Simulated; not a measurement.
Take CsPbCl₃ in the cubic perovskite structure (space group Pm-3m, No. 221; a = 5.619 Å) as the base.

One thing is altered: a hydrostatic pressure of 4.2 GPa.

Levels (PAW): PBEsol (420 eV, no spin-orbit coupling); r2SCAN (500 eV, no spin-orbit coupling); HSE06 (420 eV, no spin-orbit coupling).

One geometry, relaxed with PBEsol, under each level:

```csv
level,band gap,lowest conduction level above the VBM at special points,pressure
PBEsol,1.17 eV,R 1.17 eV; M 1.93 eV; Γ 2.48 eV; X 2.61 eV,42.1 kbar
r2SCAN,[?],[?],[?]
HSE06,1.89 eV,R 1.89 eV; M 2.66 eV; Γ 3.29 eV,–
```

### Question
Give the withheld r2SCAN results.

### Answer

- r2SCAN, band gap: 1.62 eV
- r2SCAN, lowest conduction level above the VBM at special points: R 1.62 eV; M 2.37 eV; Γ 3.05 eV; X 3.06 eV
- r2SCAN, pressure: 55.0 kbar

Single points use the geometry relaxed with PBEsol. Their cutoffs differ, which shifts pressures a little. HSE06 was sampled on its mesh, a few special points and the semilocal edge points, so its gap is an upper bound. With Pb present, leaving out spin-orbit coupling can change the band edges. Load acts through the strain it causes; cell and atoms are relaxed under it. Stability against distortions was not tested. Many cubic perovskites are stable only at high temperature; tilts and polar distortions were not tested. This is not the structure that CsPbCl3 has at room temperature and ambient pressure.
